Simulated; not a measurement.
## Hypothetical fluorite HfSi2, response to strain

The parent structure is HfSi$_{2}$ in the fluorite structure (space group Fm-3m, No. 225; a hypothetical phase, not in the database extracts checked).

```yaml
crystal:
  lattice:
    - [0.00000, 3.09148, 3.09148]
    - [3.09148, 0.00000, 3.09148]
    - [3.09148, 3.09148, 0.00000]
  atoms:
    - { symbol: Hf, position: [0.00000, 0.00000, 0.00000] }
    - { symbol: Si, position: [0.25000, 0.25000, 0.25000] }
    - { symbol: Si, position: [0.75000, 0.75000, 0.75000] }
```

Cartesian axes are those of the cell as printed.

Strains are applied to the cell and any free atomic positions relax; under biaxial strain the out-of-plane vector relaxes too.

The values are results of Kohn–Sham DFT with the PBEsol functional, run with PAW and 420 eV plane waves, without spin-orbit coupling, not measurements.

Notes on the quantities. energy relative to the base: free energy F; pressure: mean of the normal stresses, compression positive.

```json
[
 {"variant": "base", "energy relative to the base": "0 meV/atom", "space group": "Fm-3m (No. 225)", "pressure": "0.0 GPa"},
 {"variant": "biaxial strain −1.97 %, plane normal [001], relaxed out of plane", "energy relative to the base": "-50 meV/atom", "space group": "I4/mmm (No. 139)", "pressure": "-8.8 GPa"},
 {"variant": "biaxial strain +1.29 %, plane normal [001], relaxed out of plane", "energy relative to the base": "-23 meV/atom", "space group": "I4/mmm (No. 139)", "pressure": "6.3 GPa"},
 {"variant": "isotropic strain +0.13 %", "energy relative to the base": "+0.1 meV/atom", "space group": "Fm-3m (No. 225)", "pressure": "-0.3 GPa"},
 {"variant": "isotropic strain +0.97 %", "energy relative to the base": "+4.5 meV/atom", "space group": "Fm-3m (No. 225)", "pressure": "-2.4 GPa"},
 {"variant": "isotropic strain +5.45 %", "energy relative to the base": "+129 meV/atom", "space group": "Fm-3m (No. 225)", "pressure": "-10.8 GPa"},
 {"variant": "uniaxial strain ε_zz = −4.27 %", "energy relative to the base": "+0.5 meV/atom", "space group": "I4/mmm (No. 139)", "pressure": "4.0 GPa"},
 {"variant": "uniaxial strain ε_zz = −3.40 %", "energy relative to the base": "+0.3 meV/atom", "space group": "I4/mmm (No. 139)", "pressure": "3.1 GPa"},
 {"variant": "tensor shear ε_xz = +2.40 %", "energy relative to the base": "-8.4 meV/atom", "space group": "Immm (No. 71)", "pressure": "-0.2 GPa"},
 {"variant": "tensor shear ε_xz = +1.16 %", "energy relative to the base": "-2.1 meV/atom", "space group": "Immm (No. 71)", "pressure": "0.0 GPa"}
]
```

Without a gap, meshes like the base's 13×13×13 leave anisotropic stresses uncertain by several tenths of a GPa, and small strain energies with them. Whether these cells are dynamically stable was not tested. The final runs are not spin-polarised. Under biaxial strain −1.97 %, plane normal [001], relaxed out of plane, biaxial strain +1.29 %, plane normal [001], relaxed out of plane and tensor shear ε_xz = +2.40 % and more the cell ends below the base's energy or with stress of the wrong sign: the atoms slid into a distortion or the cell is elastically unstable, so the base is not a stable minimum at this level.
